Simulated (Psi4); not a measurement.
Psi4 1.11, M06-L/def2-svp: C[C@@H]1C(F)=C(F)[Si@H]1F, 13 atoms. The geometry is a generated start, not checked to be a minimum at this level.

```yaml
task: gradient
method: m06-l
basis: def2-svp
memory: 7 GB
scf_type: df (default)
guess: auto, which took SAD (default)
diis_max_vecs: 10 (default)
scf_initial_accelerator: adiis (default)
e_convergence: 1e-08 (default)
d_convergence: 1e-08 (default)
basis functions (reference run): 141
grid points (reference run): 2343990
```

```xyz
13

C      1.6744     0.3017    -0.0199
C      0.2625     0.2692     0.5419
C     -0.3958    -1.1456     0.5695
F      0.0131    -2.2567     1.2191
C     -1.4838    -0.9447    -0.2169
F     -2.4793    -1.7688    -0.6001
Si    -1.1078     0.8216    -0.6105
F     -2.1166     1.8387     0.0916
H      1.7596    -0.2225    -0.9790
H      2.3720    -0.1745     0.6783
H      2.0148     1.3332    -0.1653
H      0.2242     0.7959     1.5036
H     -0.7372     1.1526    -2.0123
```

The reference run has dft_radial_points = 200, dft_spherical_points = 974, dft_pruning_scheme = none (default); it is not itself proven converged. Single runs; times are not shown.

Settings tried, all else as in the reference:
- dft_radial_points = 75 (default), dft_spherical_points = 302 (default)
- dft_radial_points = 99, dft_spherical_points = 590
- dft_radial_points = 150, dft_spherical_points = 770
- dft_radial_points = 75 (default), dft_spherical_points = 302 (default), dft_pruning_scheme = treutler
- dft_radial_points = 99, dft_spherical_points = 590, dft_pruning_scheme = robust
- dft_radial_points = 75 (default), dft_spherical_points = 434
- dft_radial_points = 75 (default), dft_spherical_points = 302 (default), dft_pruning_scheme = robust
- dft_radial_points = 99, dft_spherical_points = 590, dft_pruning_scheme = treutler
- dft_radial_points = 50, dft_spherical_points = 194
- dft_radial_points = 25, dft_spherical_points = 50
- dft_radial_points = 35, dft_spherical_points = 110

Task: Which of these stay within 1.0 meV/atom in energy, 10 meV/Å in forces (largest component) of the reference run?

Result: Within it: dft_radial_points = 150, dft_spherical_points = 770. At the edge (between 0.75 and 1.33 times the tolerance): dft_radial_points = 99, dft_spherical_points = 590, dft_pruning_scheme = robust; dft_radial_points = 99, dft_spherical_points = 590. Outside: dft_radial_points = 75 (default), dft_spherical_points = 434; dft_radial_points = 75 (default), dft_spherical_points = 302 (default); dft_radial_points = 75 (default), dft_spherical_points = 302 (default), dft_pruning_scheme = robust; dft_radial_points = 50, dft_spherical_points = 194; dft_radial_points = 75 (default), dft_spherical_points = 302 (default), dft_pruning_scheme = treutler; dft_radial_points = 99, dft_spherical_points = 590, dft_pruning_scheme = treutler; dft_radial_points = 35, dft_spherical_points = 110; dft_radial_points = 25, dft_spherical_points = 50.

```tsv
setting	grid points	energy against the reference	difference in forces (largest component)
the reference	2343990	—	—
dft_radial_points = 150, dft_spherical_points = 770	1397685	−0.0036 meV/atom	2.8 meV/Å
dft_radial_points = 99, dft_spherical_points = 590, dft_pruning_scheme = robust	494945	under 0.001 meV/atom	11 meV/Å
dft_radial_points = 99, dft_spherical_points = 590	711073	−0.0014 meV/atom	11 meV/Å
dft_radial_points = 75 (default), dft_spherical_points = 434	397460	+0.055 meV/atom	23 meV/Å
dft_radial_points = 75 (default), dft_spherical_points = 302 (default)	276686	+0.052 meV/atom	35 meV/Å
dft_radial_points = 75 (default), dft_spherical_points = 302 (default), dft_pruning_scheme = robust	189162	+0.0025 meV/atom	39 meV/Å
dft_radial_points = 50, dft_spherical_points = 194	120574	−3.9 meV/atom	130 meV/Å
dft_radial_points = 75 (default), dft_spherical_points = 302 (default), dft_pruning_scheme = treutler	151410	+0.11 meV/atom	200 meV/Å
dft_radial_points = 99, dft_spherical_points = 590, dft_pruning_scheme = treutler	367337	+0.28 meV/atom	200 meV/Å
dft_radial_points = 35, dft_spherical_points = 110	48069	−39 meV/atom	400 meV/Å
dft_radial_points = 25, dft_spherical_points = 50	15629	+110 meV/atom	2300 meV/Å
```

Total energies are compared; such shifts often cancel in part in energy differences. The gradients leave out the derivatives of the grid weights. The tolerance is a choice made for this comparison.
